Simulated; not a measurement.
HgS in the zinc blende type, held in plane at the (110) lattices named and relaxed along the normal at PBE; compressive side, and MgSe, which is all but matched (very slightly tensile). Left out are strains over 5 %, unequal in-plane strains and gaps under 0.1 eV.

Methods: PBE (plane waves to 420 eV, PAW); HSE06 (plane waves to 420 eV, PAW). Geometries and values that name no level are of the first. No spin–orbit coupling; with elements this heavy it can move edges by tenths of an eV. HSE06 ran on meshes of its own (5×4×5); its edges and gaps are taken over the mesh and over extra points off it, mostly where PBE has its edges.

```csv
in-plane lattice of,in-plane strain (%),HSE06 gap (eV)
AlAs,-4.380,0.31
ZnSe,-4.320,0.31
GaAs,-4.080,0.30
CdS,-1.100,0.31
InP,-0.5200,0.31
MgSe,0.06000,0.31
```

Task: Does y = a + b x describe these rows, with x the second column and y the third?

Result: The values span 0.01 only, too little against rounding and scatter for a fit to tell much.
